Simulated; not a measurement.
Base system: Mg2FeH6 (space group Fm-3m, No. 225; a = 6.3440 Å). Axes: x, y, z lie along the cube axes.

Perturbation: the cell is stretched by 1.02 % along x with no lateral relaxation; the atoms relax in the strained cell.

All numbers come from an electronic-structure code, PBEsol, PAW, cutoff 420 eV, spin-orbit coupling left out.

### Question
Give the band edges at the high-symmetry points of the new zone, measured from its valence-band maximum.

### Answer
| point | valence edge (eV) | conduction edge (eV) |
|---|---|---|
| Γ | -0.78 | 5.23 |
| X | 0.00 | 1.77 |
| P | 0.00 | 2.87 |
| N | -0.30 | 3.41 |
| M | -0.03 | 1.78 |
| S | -0.08 | 2.35 |
| S₀ | -0.08 | 2.35 |
| R | -0.03 | 2.92 |
| G | -0.03 | 2.92 |

The gap is 1.77 eV, direct at X.

Relaxations keep the symmetry of their start, so a distortion to a lower symmetry or another phase is not found. Starting moments died away in a run here; a magnetic solution may still exist. Run without spin polarisation: Mg2FeH6. Labels are those of the standard path for the cell's own space group.
